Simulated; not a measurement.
Start of a relaxation of In-slab on MoS2 (a run towards one local minimum of the spacing) (MoS2 trigonal-prismatic (1H); facing In atop S, held by symmetry; layers strained to one cell):

```yaml
crystal:
  lattice:
    - [3.15398, 0.00000, 0.00000]
    - [-1.57699, 2.73143, 0.00000]
    - [0.00000, 0.00000, 32.16100]
  atoms:
    - { symbol: S, position: [0.66667, 0.33333, 0.27984] }
    - { symbol: Mo, position: [0.33333, 0.66667, 0.32835] }
    - { symbol: S, position: [0.66667, 0.33333, 0.37685] }
    - { symbol: In, position: [0.66667, 0.33333, 0.46703] }
    - { symbol: In, position: [0.00000, 0.00000, 0.55140] }
    - { symbol: In, position: [0.33333, 0.66667, 0.63577] }
    - { symbol: In, position: [0.66667, 0.33333, 0.72015] }
```

The numbers are results of PBE+D3(BJ) (plane waves to 420 eV, PAW), not measurements. Spin–orbit coupling is left out; the runs are not spin-polarised. Its k-point mesh 15×15×1, Fermi–Dirac width 0.05 eV. A dipole correction is on.

Held fixed: the whole cell; x and y of atoms 6, 7 are held; free forces relaxed under 0.012 eV/Å.

Question: What does it relax into, and how much energy is released?

Answer: The energy falls by 0.072 eV, and the end has space group P3m1, which the start had and the run cannot lower; the largest move of an atom within the cell is 0.522 Å (In7).

```yaml
crystal:
  lattice:
    - [3.15398, 0.00000, 0.00000]
    - [-1.57699, 2.73143, 0.00000]
    - [0.00000, 0.00000, 32.16100]
  atoms:
    - { symbol: S, position: [0.66667, 0.33333, 0.27038] }
    - { symbol: Mo, position: [0.33333, 0.66667, 0.31914] }
    - { symbol: S, position: [0.66667, 0.33333, 0.36806] }
    - { symbol: In, position: [0.66667, 0.33333, 0.46451] }
    - { symbol: In, position: [0.00000, 0.00000, 0.55558] }
    - { symbol: In, position: [0.33333, 0.66667, 0.64534] }
    - { symbol: In, position: [0.66667, 0.33333, 0.73639] }
```
